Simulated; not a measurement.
Short convergence ladders for ZrGe2 (Cmcm, 6 atoms in the cell)

```
ZrGe2
1.0
    1.89615    -7.57562     0.00000
    1.89615     7.57562     0.00000
    0.00000     0.00000     3.75547
Zr Ge
2 4
Cartesian
  1.89615   5.96459   0.93887
  1.89615  -5.96459   2.81660
  1.89615   0.87271   0.93887
  1.89615  -0.87271   2.81660
  1.89615   3.78508   2.81660
  1.89615  -3.78508   0.93887
```

Base method: LDA (PW92), default PAW files made with PBE (plane waves).

Base settings: basis.ecutwfc = 420 eV; kpoints.mp_grid.grid = 5 5 5; hamiltonian.xc = lda; hamiltonian.pseudopotentials = {kind: paw} (the program's default PAW files); scf.occupations.method = fermi_dirac; scf.occupations.width = 0.1 eV.

Core times come from one kind of shared machine, to one figure; runs under 30 s give none.

**Zone-centre phonons against the cutoff**

In this ladder: phonons.method = dfpt.

The mesh stays at the base's, so the ladder's end is converged at best in this setting alone.

Frequencies are those of the unrelaxed cell, without the LO-TO term of polar crystals.

Only quantities that move along the ladder and can be compared are tabulated.

| basis.ecutwfc | highest zone-centre frequency (cm⁻¹) | lowest optical frequency (cm⁻¹) | core time / last (rough) |
|---|---|---|---|
| 210 eV | 234.9 | 79.1 | 0.3 |
| 250 eV | 248.1 | 93.7 | 0.4 |
| 295 eV | 244.3 | 97.0 | 0.4 |
| 420 eV | 244.1 | 97.8 | 0.6 |
| 630 eV | 244.1 | 97.8 | 1 |

Coarsest basis.ecutwfc that holds the lowest optical frequency within 1 cm⁻¹ of the last step, with all finer ones: 295 eV, at about 0.4 of the last step's time; the step before is off by 4.1 cm⁻¹.

Coarsest basis.ecutwfc that holds the highest zone-centre frequency within 2 cm⁻¹ of the last step, with all finer ones: 295 eV, at about 0.4 of the last step's time; the step before is off by 4.0 cm⁻¹.

**The force threshold of a relaxation**

On ZrGe2 (Cm, 6 atoms in the cell): one atom moved by 0.15 angstrom.

In this ladder: relax = atoms.

The mesh stays at the base's, so the ladder's end is converged at best in this setting alone.

Only quantities that move along the ladder and can be compared are tabulated.

```csv
relax.f_tol,free energy less the last step's (meV/atom),largest force left (eV/Å),relaxation steps,core time / last (rough)
0.2 eV/Å,0.38,0.0996,4,0.7
0.05 eV/Å,0.01,0.0242,4,0.7
0.02 eV/Å,0.00,0.0003,5,0.9
0.005 eV/Å,0.00,0.0004,5,0.9
0.001 eV/Å,0.00,0.0006,6,1
```

Coarsest relax.f_tol that holds the free energy within 0.2 meV/atom of the last step, with all finer ones: 0.05 eV/Å; the step before is off by 0.38 meV/atom.

Coarsest relax.f_tol that holds the largest force left within 0.005 eV/Å of the last step, with all finer ones: 0.02 eV/Å; the step before is off by 0.024 eV/Å.

On the base run: the starting cell comes from a database of computed structures (which also holds hypothetical and non-ambient phases and stackings), without a prior relaxation at this level. Its lattice was rescaled by up to half a per cent. In the base run, with a pressure of about -4 GPa the cell is away from its equilibrium volume at this level. Without a gap this mesh is coarse (it stands for a supercell whose shortest vector is 19 Å).

Keys are those of the program.
